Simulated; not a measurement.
## Response to strain in ZnSe

Start from ZnSe in the zinc blende structure (space group F-43m, No. 216; a = 5.733 Å). Axes: x, y, z lie along the cube axes.

Strains are applied to the cell and any free atomic positions relax; under biaxial strain the out-of-plane vector relaxes too.

The values are results of PBE, PAW, 420 eV (without spin-orbit coupling), earlier PAW set, not measurements.

Candidates:
(a) isotropic strain +0.87 %
(b) tensor shear ε_yz = +2.84 %
(c) biaxial strain −4.63 %, plane normal [001], relaxed out of plane

Notes on the quantities. energy relative to the base: free energy F.

Task: Order them by energy relative to the base, highest first.

Result: (c) biaxial strain −4.63 %, plane normal [001], relaxed out of plane (+26 meV/atom), (b) tensor shear ε_yz = +2.84 % (+8.8 meV/atom), (a) isotropic strain +0.87 % (+2.8 meV/atom)

Stability against distortions was not tested.
